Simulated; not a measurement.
(MgSe)1/(NaCl)15 rock salt (001) superlattice on BaO

A (001) superlattice of 1 layers of MgSe and 15 of NaCl (both in the rock salt type), in-plane lattice that of BaO; the cell holds Mg1Se1Na15Cl15.

These are PBE (plane waves to 420 eV, PAW) values and carry that method's errors. Spin–orbit coupling is left out; PBE gaps are too small against experiment. Its k-point mesh 6×6×1, Fermi–Dirac width 0.01 eV.

The period is 45.97 Å and the in-plane lattice vector is 3.941 Å. The strain of bulk MgSe held on this lattice, in plane and along the normal comes out as +1.20 %, then -0.70 %. The strain of bulk NaCl held on this lattice, in plane and along the normal comes out as -2.17 %, then +1.10 % and the PBE gap of the superlattice over the mesh and listed points off it comes out as 2.42 eV.

```xyz
32
Lattice="3.9412 0.0000 0.0000 0.0000 3.9412 0.0000 0.0000 0.0000 45.9702" Properties=species:S:1:pos:R:3 pbc="T T T"
Mg     0.0000     0.0000     0.0000
Se     1.9706     1.9706     0.0000
Na     1.9706     1.9706     2.8662
Cl     0.0000     0.0000     2.8056
Na     0.0000     0.0000     5.7110
Cl     1.9706     1.9706     5.7239
Na     1.9706     1.9706     8.5968
Cl     0.0000     0.0000     8.5935
Na     0.0000     0.0000    11.4704
Cl     1.9706     1.9706    11.4714
Na     1.9706     1.9706    14.3490
Cl     0.0000     0.0000    14.3488
Na     0.0000     0.0000    17.2271
Cl     1.9706     1.9706    17.2272
Na     1.9706     1.9706    20.1060
Cl     0.0000     0.0000    20.1060
Na     0.0000     0.0000    22.9851
Cl     1.9706     1.9706    22.9851
Na     1.9706     1.9706    25.8642
Cl     0.0000     0.0000    25.8642
Na     0.0000     0.0000    28.7432
Cl     1.9706     1.9706    28.7431
Na     1.9706     1.9706    31.6213
Cl     0.0000     0.0000    31.6215
Na     0.0000     0.0000    34.4998
Cl     1.9706     1.9706    34.4988
Na     1.9706     1.9706    37.3735
Cl     0.0000     0.0000    37.3767
Na     0.0000     0.0000    40.2593
Cl     1.9706     1.9706    40.2464
Na     1.9706     1.9706    43.1041
Cl     0.0000     0.0000    43.1646
```
